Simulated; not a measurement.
```xyz
16
Lattice="3.1251 0.0000 0.0000 0.0000 3.1251 0.0000 0.0000 0.0000 17.4697" Properties=species:S:1:pos:R:3 pbc="T T T"
Mg     0.0000     0.0000     0.0190
O      1.5625     1.5625     0.0032
Mg     1.5625     1.5625     2.0922
O      0.0000     0.0000     2.0922
Mg     0.0000     0.0000     4.1654
O      1.5625     1.5625     4.1812
Ta     1.5625     1.5625     6.5210
N      0.0000     0.0000     6.2513
Ta     0.0000     0.0000     8.5059
N      1.5625     1.5625     8.6865
Ta     1.5625     1.5625    10.8271
N      0.0000     0.0000    10.8271
Ta     0.0000     0.0000    13.1483
N      1.5625     1.5625    12.9677
Ta     1.5625     1.5625    15.1331
N      0.0000     0.0000    15.4029
```

The numbers are results of PBE (plane waves to 420 eV, PAW), not measurements. Spin–orbit coupling is left out; the runs are not spin-polarised. Its k-point mesh 12×12×2, Fermi–Dirac width 0.05 eV.

This cell holds two materials in layers. Name them, and give the strain that bulk MgO takes when held on this in-plane lattice, in plane and along the normal.

A (001) superlattice of 3 layers of MgO and 5 of TaN (both in the rock salt type), in-plane lattice that of TaN; the cell holds Mg3O3Ta5N5 (TaN held in this type, which need not be the stable form).
The strain of bulk MgO held on this lattice, in plane and along the normal is +3.90 %, then -2.34 %.
